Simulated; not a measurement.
```
CELL_PARAMETERS angstrom
      4.25690     0.00000     0.00000
      0.00000     4.25690     0.00000
      0.00000     0.00000    36.76545
ATOMIC_POSITIONS crystal
  In 0.00000 0.00000 0.00129
  P  0.50000 0.00000 0.04145
  In 0.50000 0.50000 0.08167
  P  0.00000 0.50000 0.12174
  In 0.00000 0.00000 0.16185
  P  0.50000 0.00000 0.20192
  In 0.50000 0.50000 0.24201
  P  0.00000 0.50000 0.28209
  In 0.00000 0.00000 0.32216
  P  0.50000 0.00000 0.36227
  In 0.50000 0.50000 0.40234
  P  0.00000 0.50000 0.44256
  In 0.00000 0.00000 0.48272
  As 0.50000 0.00000 0.52591
  In 0.50000 0.50000 0.56901
  As 0.00000 0.50000 0.61229
  In 0.00000 0.00000 0.65549
  As 0.50000 0.00000 0.69876
  In 0.50000 0.50000 0.74201
  As 0.00000 0.50000 0.78525
  In 0.00000 0.00000 0.82852
  As 0.50000 0.00000 0.87172
  In 0.50000 0.50000 0.91500
  As 0.00000 0.50000 0.95810
```

Method: PBE (plane waves to 420 eV, PAW). No spin–orbit coupling; PBE gaps are too small against experiment. Its k-point mesh 7×7×1, Fermi–Dirac width 0.01 eV.

This cell holds two materials in layers. Name them, and give its gap.

A (001) superlattice of 6 double layers of InP and 6 of InAs (both in the zinc blende type), in-plane lattice that of InP strained by +1 %; the cell holds In12P6As6.
- strain of bulk InP held on this lattice, in plane and along the normal = +1.03 %, then -1.11 %
- strain of bulk InAs held on this lattice, in plane and along the normal = -2.70 %, then +2.75 %
- PBE gap of the superlattice over the mesh and listed points off it = under 0.05 eV
